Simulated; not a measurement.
Consider KNbO$_{3}$ (space group P4mm, No. 99; a = 3.975 Å, c = 4.110 Å). Axes: x, y, z lie along a, b, c of the conventional cell.

All numbers come from r2SCAN (PAW; 500 eV plane waves; scalar-relativistic without spin-orbit coupling), earlier PAW set.

For the base:

- Smallest direct gap: 2.91 eV

Perturbation: the cell is stretched by 1.43 % along y with no lateral relaxation; the atoms relax in the strained cell.

Q: How does this affect the energy relative to the base?

A: The energy grows by 3.0 meV/atom.

Q: Predict the new smallest direct gap.

A: The smallest direct gap drops by 0.09 eV, from 2.91 eV to 2.82 eV.

Stability against distortions was not tested. This is not the structure that KNbO3 has at room temperature and ambient pressure.
